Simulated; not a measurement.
## V_Ga (an ideal free-standing model of monolayer GaN host)

Level of theory: PBE, PAW (plane waves to 420 eV). A supercell of 32 sites (4×4×1 repeats of a cell of 2 atoms) was used; the energies come from a 2×2×1 Γ-centred sampling of its zone. Site at the start: the Ga site. Finite-size and sampling errors can reach tenths of an eV here.  Spin–orbit coupling is left out. Each state is the lowest found from its start.

Formation energies E_f are those of the neutral cell. Chemical conditions: Ga-rich (Δμ(Ga) = 0.00 eV; only phases computed here count, gases as isolated molecules at 0 K); N-rich (Δμ(Ga) = -0.17 eV; only phases computed here count, gases as isolated molecules at 0 K). Reference phases: Ga: alpha gallium.

```
charge  moment (μB)  point group  largest move off a lattice site (Å)  E_f, Ga-rich (eV)  E_f, N-rich (eV)  above the lowest spin state (eV)
------  -----------  -----------  -----------------------------------  -----------------  ----------------  --------------------------------
0               3.0           Cs                                 0.85               7.55              7.38                              0.00
0               3.0           Cs                                 0.85               7.55              7.38                              0.00
```

Point groups are those of the whole cell at tolerances of 0.03 and 0.1 Å ("near" where only the looser one holds); none is given for unsettled states.

Starting moments that weren't kept: charge 0 began with 1 μB and ended with 3.0.

All states together cost roughly 2.2 core-hours.
